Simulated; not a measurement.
```yaml
crystal:
  lattice:
    - [11.20127, -0.00158, -0.00097]
    - [-0.00158, 11.20140, 0.00094]
    - [-0.00097, 0.00094, 11.20155]
  atoms:
    - { symbol: Si, position: [0.50325, 0.00023, 0.00228] }
    - { symbol: Si, position: [0.74944, 0.24739, 0.00139] }
    - { symbol: Si, position: [0.74766, 0.00180, 0.24772] }
    - { symbol: Si, position: [0.99906, 0.99997, 0.00036] }
    - { symbol: Ge, position: [0.25132, 0.25205, 0.00154] }
    - { symbol: Si, position: [0.49878, 0.49972, 0.00065] }
    - { symbol: Si, position: [0.74926, 0.74993, 0.00006] }
    - { symbol: Si, position: [0.24790, 0.99560, 0.25266] }
    - { symbol: Ge, position: [0.50120, 0.24878, 0.24617] }
    - { symbol: Si, position: [0.75129, 0.50095, 0.25116] }
    - { symbol: Si, position: [0.50095, 0.99800, 0.50325] }
    - { symbol: Si, position: [0.74838, 0.24810, 0.50173] }
    - { symbol: Si, position: [0.75006, 0.99944, 0.74585] }
    - { symbol: Si, position: [0.99843, 0.50007, 0.99963] }
    - { symbol: Si, position: [0.25052, 0.75064, 0.99999] }
    - { symbol: Si, position: [0.99773, 0.25006, 0.25038] }
    - { symbol: Ge, position: [0.25211, 0.49934, 0.24828] }
    - { symbol: Si, position: [0.50078, 0.75085, 0.25096] }
    - { symbol: Ge, position: [0.00049, 0.99785, 0.50067] }
    - { symbol: Ge, position: [0.24707, 0.24810, 0.50193] }
    - { symbol: Si, position: [0.50109, 0.50196, 0.50029] }
    - { symbol: Si, position: [0.75133, 0.75224, 0.50124] }
    - { symbol: Ge, position: [0.25090, 0.99918, 0.74691] }
    - { symbol: Ge, position: [0.50410, 0.24842, 0.74768] }
    - { symbol: Si, position: [0.74966, 0.49958, 0.75083] }
    - { symbol: Si, position: [0.00194, 0.75242, 0.25215] }
    - { symbol: Si, position: [0.00128, 0.50223, 0.50183] }
    - { symbol: Si, position: [0.24947, 0.75150, 0.50116] }
    - { symbol: Si, position: [0.00060, 0.24838, 0.74882] }
    - { symbol: Si, position: [0.24772, 0.50387, 0.74739] }
    - { symbol: Si, position: [0.49777, 0.75182, 0.74820] }
    - { symbol: Ge, position: [0.99884, 0.74917, 0.74616] }
    - { symbol: Si, position: [0.62731, 0.12300, 0.12244] }
    - { symbol: Ge, position: [0.87432, 0.37443, 0.12504] }
    - { symbol: Ge, position: [0.87193, 0.12619, 0.37330] }
    - { symbol: Ge, position: [0.12299, 0.12299, 0.12864] }
    - { symbol: Si, position: [0.37783, 0.37687, 0.12303] }
    - { symbol: Ge, position: [0.62448, 0.62501, 0.12590] }
    - { symbol: Ge, position: [0.87445, 0.87530, 0.12582] }
    - { symbol: Ge, position: [0.37486, 0.11978, 0.37579] }
    - { symbol: Ge, position: [0.62665, 0.37638, 0.37709] }
    - { symbol: Ge, position: [0.87639, 0.62694, 0.37632] }
    - { symbol: Si, position: [0.62722, 0.12176, 0.62238] }
    - { symbol: Ge, position: [0.87498, 0.37459, 0.62536] }
    - { symbol: Ge, position: [0.87455, 0.12417, 0.87370] }
    - { symbol: Ge, position: [0.12308, 0.62734, 0.12301] }
    - { symbol: Ge, position: [0.37565, 0.87494, 0.12575] }
    - { symbol: Ge, position: [0.12076, 0.37513, 0.37469] }
    - { symbol: Ge, position: [0.37692, 0.62788, 0.37720] }
    - { symbol: Ge, position: [0.62567, 0.87592, 0.37516] }
    - { symbol: Si, position: [0.12243, 0.12507, 0.62727] }
    - { symbol: Ge, position: [0.37497, 0.37904, 0.62488] }
    - { symbol: Ge, position: [0.62561, 0.62630, 0.62583] }
    - { symbol: Si, position: [0.87179, 0.87502, 0.62420] }
    - { symbol: Ge, position: [0.37856, 0.12288, 0.87669] }
    - { symbol: Ge, position: [0.62721, 0.37588, 0.87792] }
    - { symbol: Ge, position: [0.87254, 0.62336, 0.87618] }
    - { symbol: Si, position: [0.12688, 0.87222, 0.37552] }
    - { symbol: Si, position: [0.12682, 0.62529, 0.62189] }
    - { symbol: Si, position: [0.37610, 0.87311, 0.62266] }
    - { symbol: Ge, position: [0.12298, 0.37764, 0.87194] }
    - { symbol: Ge, position: [0.37415, 0.62578, 0.87426] }
    - { symbol: Ge, position: [0.62496, 0.87539, 0.87363] }
    - { symbol: Ge, position: [0.12459, 0.87478, 0.87721] }
```

The mixing enthalpy is taken against the end members in the diamond type, relaxed in the same cell and mesh.

Calculation: PBE (plane waves to 420 eV, PAW). No spin–orbit coupling; PBE gaps are too small against experiment. Its k-point mesh 2×2×2 shifted by 0.5, 0.5, 0.5, Fermi–Dirac width 0.01 eV.

Task: Give the composition and order of this alloy cell, and its volume, bond lengths, mixing enthalpy and gap.

Result: A 64-atom cell of (Si,Ge) started in the diamond structure, site fractions Si 0.500, Ge 0.500, short-range order -0.41 among the nearest mixed sites of the first mixed sublattice (0 is random, a negative value favours unlike neighbours), space group P1 at the end.
* **volume per atom**: 21.96 Å³
* **Ge–Si bonds (within 1.22 times the sum of covalent radii)**: 2.425 Å on average, from 2.406 to 2.441 (90)
* **Si–Si bonds (within 1.22 times the sum of covalent radii)**: 2.380 Å on average, from 2.368 to 2.391 (19)
* **Ge–Ge bonds (within 1.22 times the sum of covalent radii)**: 2.473 Å on average, from 2.458 to 2.490 (19)
* **mixing enthalpy per site of the mixed sublattice**: 19 meV
* **departure of the mean lattice parameter from Vegard's line**: -0.3 %
* **PBE gap over the mesh and listed points off it**: 0.53 eV
